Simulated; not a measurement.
# What x(Ga) = 0.5, 8 atoms, Cm does to AlN

The parent structure is AlN in the zinc blende structure (space group F-43m, No. 216; a = 4.378 Å).

The other end (x = 1) is GaN in the zinc blende structure (space group F-43m, No. 216): 11.38 Å³/atom, gap 1.70 eV (direct at Γ); this end may not be an ambient phase.

The change: a fraction x = 0.5 of the Al sites is given to Ga, ordered in a cell of 8 atoms (starting symmetry Cm) and fully relaxed.

Method: Kohn–Sham DFT with the PBEsol functional, run with PAW and 420 eV plane waves, spin-orbit coupling left out. k-mesh 11×11×6 (Γ-centred); smearing 0.05 eV (Fermi–Dirac), for the changed cell.

| quantity | base | changed | shift |
|---|---|---|---|
| density | 3.25 g/cm³ | 4.74 g/cm³ | +1.496 g/cm³ |
| shortest interatomic distance | 3.582 bohr | 3.568 bohr | -0.014 bohr |
| band gap | 3.19 eV | 2.77 eV | -0.42 eV |
| gap character (in this cell's own zone, which can be folded) | indirect, from near Γ to X (direct gap at Γ: 4.06 eV) | direct at Γ | – |
| valence-band top at Γ (three highest levels, from the VBM) | – | 0.00, -0.04, -0.09 eV | – |
| mixing energy | – | +1 meV/atom | – |
| deviation of the volume from the linear (Vegard-type) interpolation | – | -0.1 % | – |
| bowing parameter b of this ordering, from Eg = [1−x] Eg[0] + x Eg[1] − b x [1−x] | – | -1.3 eV | – |
| mean first-shell distances | – | Al–N 1.895 Å (end compound 1.896 Å), Ga–N 1.949 Å (end compound 1.948 Å) | – |

Final structure:

```
CELL_PARAMETERS angstrom
      5.20506    -1.57031     0.00000
      5.20506     1.57031     0.00000
     -0.95468     0.00000     5.34420
ATOMIC_POSITIONS crystal
  N  0.68349 0.68349 0.55313
  N  0.19157 0.19157 0.07081
  N  0.93584 0.93584 0.31977
  N  0.43913 0.43913 0.80661
  Ga 0.00096 0.00096 0.00280
  Al 0.49904 0.49904 0.49792
  Ga 0.24900 0.24900 0.74775
  Al 0.75097 0.75097 0.25121
```

The bowing parameter joins unlike gaps, AlN's indirect one (to X) and GaN's direct one at Γ. Its negative sign comes from this and does not describe the bowing of the gap at Γ. Each cell is one ordered arrangement of few atoms, which overstates ordering effects compared with a random alloy. Whether these cells are dynamically stable was not tested. This is not the structure that AlN has at room temperature and ambient pressure. This is not the structure that GaN has at room temperature and ambient pressure. k-point labels follow each cell's own Brillouin zone.
